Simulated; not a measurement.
We consider CuCl2 (C2/m, No. 12), described by HSE06 (plane waves, PAW).

Settings: plane-wave cutoff 500 eV, 8×8×4 k mesh (along the axes of the cell as run), gaussian smearing 0.02 eV, spin-polarised start, scalar-relativistic PAW data made under PBE.

Cell (relaxed with r²SCAN):

```xyz
3
Lattice="3.4732 -1.6536 0.0319 3.4732 1.6536 0.0319 -3.3050 0.0000 5.9420" Properties=species:S:1:pos:R:3 pbc="T T T"
Cu     0.0000     0.0000     0.0000
Cl     4.2491     0.0000     1.3940
Cl    -0.6077     0.0000     4.6119
```

Problem. Estimate the band gap that the calculation returns.

Solution. 
- band gap: 2.38 eV (on the SCF k mesh)

Note: the magnetic order was assumed, not searched for or taken from measurement; cell and atoms aren't relaxed at this level (pressure 0.9 GPa); the cell has widely spaced layers and the level no dispersion term, so their spacing and the moduli can rest on weak binding.

Computed values are for the static lattice.
